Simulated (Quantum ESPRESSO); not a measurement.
Worked example: self-consistent single point of ZnS (P6_3mc, 8 atoms in the cell) in Quantum ESPRESSO.

Level of theory: LDA (PZ), GBRV 1.5 ultrasoft (LDA) pseudopotentials (plane waves; Quantum ESPRESSO).

```yaml
crystal:
  lattice:
    - [3.80895, 0.00000, 0.00000]
    - [-1.90447, 3.29865, 0.00000]
    - [0.00000, 0.00000, 12.45260]
  atoms:
    - { symbol: Zn, position: [0.66667, 0.33333, 0.74993] }
    - { symbol: Zn, position: [0.33333, 0.66667, 0.24993] }
    - { symbol: Zn, position: [0.00000, 0.00000, 0.50000] }
    - { symbol: Zn, position: [0.00000, 0.00000, 0.00000] }
    - { symbol: S, position: [0.66667, 0.33333, 0.93773] }
    - { symbol: S, position: [0.33333, 0.66667, 0.43773] }
    - { symbol: S, position: [0.00000, 0.00000, 0.68734] }
    - { symbol: S, position: [0.00000, 0.00000, 0.18734] }
```

Reference input (self-consistent single point, DFT, PBE, plane waves, GBRV 1.5 ultrasoft (PBE) pseudopotentials): ecutwfc = 50 Ry; ecutrho = 250 Ry; occupations = fixed; potentials = {Zn: zn_pbe_v1.uspp.F.UPF, S: s_pbe_v1.4.uspp.F.UPF}; K_POINTS = automatic 7 7 2 0 0 0; nbnd = 60; conv_thr = 1e-10 Ry; mixing_beta = 0.7. This run's input differs from it in these lines:

```diff
@@ -22,4 +22,4 @@
 ATOMIC_SPECIES
-Zn    65.3800  zn_pbe_v1.uspp.F.UPF
-S     32.0600  s_pbe_v1.4.uspp.F.UPF
+Zn    65.3800  zn_lda_v1.uspp.F.UPF
+S     32.0600  s_lda_v1.4.uspp.F.UPF
 ATOMIC_POSITIONS angstrom
```

The program printed (abridged):

```
     Self-consistent Calculation

     iteration #  1     ecut=    50.00 Ry     beta= 0.70

     Threshold (ethr) on eigenvalues was too large:
     Diagonalizing with lowered threshold

     total energy              =   -1941.63201913 Ry
     estimated scf accuracy    <       0.38879630 Ry

     iteration #  2     ecut=    50.00 Ry     beta= 0.70

     total energy              =   -1941.72485665 Ry
     estimated scf accuracy    <       0.35037983 Ry

     iteration #  3     ecut=    50.00 Ry     beta= 0.70

     total energy              =   -1941.79822132 Ry
     estimated scf accuracy    <       0.00987644 Ry

   [... 6 blocks of this kind left out ...]

     iteration # 10     ecut=    50.00 Ry     beta= 0.70

     total energy              =   -1941.80138819 Ry
     estimated scf accuracy    <          3.6E-10 Ry

     iteration # 11     ecut=    50.00 Ry     beta= 0.70
     End of self-consistent calculation

     highest occupied, lowest unoccupied level (ev):     6.6012    8.5274

!    total energy              =   -1941.80138819 Ry
     estimated scf accuracy    <          9.3E-11 Ry

     convergence has been achieved in  11 iterations

     Forces acting on atoms (cartesian axes, Ry/au):

     atom    1 type  1   force =     0.00000000    0.00000000    0.00022951
     atom    2 type  1   force =     0.00000000   -0.00000000    0.00022951
     atom    3 type  1   force =     0.00000000    0.00000000    0.00036509
     atom    4 type  1   force =     0.00000000   -0.00000000    0.00036509
     atom    5 type  2   force =     0.00000000   -0.00000000   -0.00031812
     atom    6 type  2   force =    -0.00000000    0.00000000   -0.00031812
   [... lines left out ...]

     Total force =     0.000853     Total SCF correction =     0.000004

          total   stress  (Ry/bohr**3)                   (kbar)     P=      -41.13
  -0.00028126  -0.00000000   0.00000000          -41.38       -0.00        0.00
  -0.00000000  -0.00028126   0.00000000           -0.00      -41.38        0.00
   0.00000000   0.00000000  -0.00027618            0.00        0.00      -40.63

   JOB DONE.
```

The run converged in 11 iterations. Against the reference run the pressure goes from 2.10 to -4.11 GPa, the largest force hardly changes (0.013 to 0.009 eV/Å) and the gap on the mesh goes from 2.182 to 1.926 eV.

The starting cell comes from a database of computed structures (which also holds hypothetical and non-ambient phases and stackings), without a prior relaxation at this level. With a pressure of about -4 GPa the cell is away from its equilibrium volume at this level.

Cost on one core of a shared machine: roughly 2 min.
